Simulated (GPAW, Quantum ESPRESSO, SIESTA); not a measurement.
One structure in several programs: MnCuO₂ (C2/m, 4 atoms in the cell)

Self-consistent single point.

```
CELL_PARAMETERS angstrom
      2.78762    -1.44639     0.00000
      2.78762     1.44639     0.00000
     -1.41823     0.00000     5.70080
ATOMIC_POSITIONS crystal
  Mn 0.00000 0.00000 0.00000
  Cu 0.50000 0.50000 0.50000
  O  0.59504 0.59504 0.82003
  O  0.40496 0.40496 0.17997
```
Moments meant for the start (each program seeds them in its own way; μB, in the order of the atoms Mn Cu O O): 4.0 0.0 0.0 0.0.

Shared settings, as Quantum ESPRESSO writes them: occupations = smearing; smearing = gauss; degauss = 0.0099958 Ry; nspin = 2; K_POINTS = automatic 7 7 3 0 0 0. Potentials and cutoffs stand in the table.

```json
[
 {"code": "GPAW", "model": "PBEsol+U, GPAW PAW datasets PBEsol (made by gpaw-setup)", "pressure (GPa)": "–", "largest force (eV/Å)": "0.077", "size of the net moment (μB/atom)": "1.00", "cutoff": "900 eV"},
 {"code": "SIESTA", "model": "GGA PBEsol+U, numerical atomic orbitals DZP, PseudoDojo PBEsol standard norm-conserving potentials (rewritten from UPF to PSML)", "pressure (GPa)": "0.35", "largest force (eV/Å)": "0.213", "size of the net moment (μB/atom)": "1.00", "cutoff": "grid 350 Ry"},
 {"code": "Quantum ESPRESSO", "model": "PBEsol+U, GBRV 1.5 ultrasoft (PBESOL) pseudopotentials", "pressure (GPa)": "-1.00", "largest force (eV/Å)": "0.096", "size of the net moment (μB/atom)": "1.00", "cutoff": "50 Ry"}
]
```

Hubbard term: ortho-atomic; U Mn-3d 2 eV.

A dash marks a value that a program does not give, or that is left out as unsure.

On GPAW's run: with one magnetic atom in the cell only a parallel order is possible. With U or open f shells several self-consistent states can exist.

The spread over the programs that give each value: pressure within 1.35 GPa; largest force within 0.136 eV/Å; size of the net moment within 0.00 μB/atom.

SIESTA uses small atom-centred bases, whose incompleteness enters pressures, forces and empty levels differently from a plane-wave cutoff. The pressure of GPAW is left out: its cutoff lies under the one at which its stress was checked. The same U acts on different projectors in each program, which moves gaps, moments and pressures. In the force vectors, SIESTA (by 0.203) lies more than 0.08 eV/Å from the median of the plane-wave programs.

The shared mesh is coarse (it stands for a supercell whose shortest vector is 18 Å), so the values are not converged in it.

The starting cell comes from a database of computed structures (which also holds hypothetical and non-ambient phases and stackings), without a prior relaxation at this level.

Left out of this page: unnamed code (with a known weakness of the program).
